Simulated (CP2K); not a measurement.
**A short convergence ladder for CsI (Pm-3m, 2 atoms in the cell)**

```
CELL_PARAMETERS angstrom
      4.55629     0.00000     0.00000
      0.00000     4.55629     0.00000
      0.00000     0.00000     4.55629
ATOMIC_POSITIONS crystal
  Cs 0.00000 0.00000 0.00000
  I  0.50000 0.50000 0.50000
```

Base method: PBEsol, GPW, DZVP-MOLOPT-SR-GTH basis, GTH-PBE potentials (GTH_POTENTIALS) (CP2K).

Base settings: CUTOFF = 500 Ry; REL_CUTOFF = 40 Ry; SMEAR/METHOD = FERMI_DIRAC; ELECTRONIC_TEMPERATURE = 116.05 K; KPOINTS/SCHEME = MONKHORST-PACK 4 4 4; GAMMA_CENTERED = T; XC_FUNCTIONAL = PBE:PBESOL; Cs/BASIS_SET = DZVP-MOLOPT-SR-GTH; Cs/POTENTIAL = GTH-PBE-q9; I/BASIS_SET = DZVP-MOLOPT-SR-GTH.

Core times come from one kind of shared machine, to one figure; runs under 30 s give none.

**The size of the supercell around a displaced atom**

On CsI (Pm-3m, 4 atoms in the cell), and larger cells.

Steps: 2 x 1 x 1 supercell, one I atom moved by 0.02 angstrom along z; 2 x 2 x 1 supercell, one I atom moved by 0.02 angstrom along z; then 2 x 2 x 2 and 3 x 2 x 2 with the same displacement. The k-meshes are 2 4 4, 2 2 4, 2 2 2 and 2 2 2.

Only quantities that move along the ladder and can be compared are tabulated.

```csv
atoms,largest change of a force by the displacement (eV/Å),core time / last (rough)
4,0.0162,–
8,0.0158,0.1
16,0.0246,0.4
24,0.0248,1
```

Smallest size that holds the largest change of a force by the displacement within 0.001 eV/Å of the last step, with all finer ones: 16, at about 0.4 of the last step's time; the step before is off by 0.0090 eV/Å. The last step lengthens the cell only along x, so convergence with the length along z, the direction of the displacement, isn't tested beyond two cells.

On the base run: the starting cell has typed, rounded lattice constants, without a prior relaxation at this level. Its lattice was rescaled by up to half a per cent. Values carry the incompleteness of an atom-centred basis. The potentials were made for another functional than the one used.

Left out of this page: 1 run of the series failed or unconverged.
